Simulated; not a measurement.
## What Si → C does to TiSi2

The reference is TiSi$_{2}$ (space group Cmcm, No. 63; a = 3.5149 Å, b = 13.3480 Å, c = 3.5571 Å).

Now apply this change: C takes the place of Si on all its sites; the structure is relaxed again.

Method: Kohn–Sham DFT with the PBEsol functional, run with PAW and 420 eV plane waves, scalar-relativistic without spin-orbit coupling. Settings: 16×16×16 k-points, 0.05 eV Fermi–Dirac smearing, for the changed cell.

| quantity | base | changed | shift |
|---|---|---|---|
| volume per atom | 13.91 Å³ | 7.94 Å³ | -5.962 Å³ |
| space group | Cmcm (No. 63) | Cmcm (No. 63) | – |
| band gap | zero | zero | – |

Cost of the whole job for the changed cell (relaxation, final SCF and bands): roughly 12 core-minutes.

Whether these cells are dynamically stable was not tested. As relaxed here, TiC2 is a hypothetical phase, not in the database extracts checked. All final runs are without spin polarisation. TiC2 changed shape or symmetry markedly on relaxing and may have left the parent's structure type.
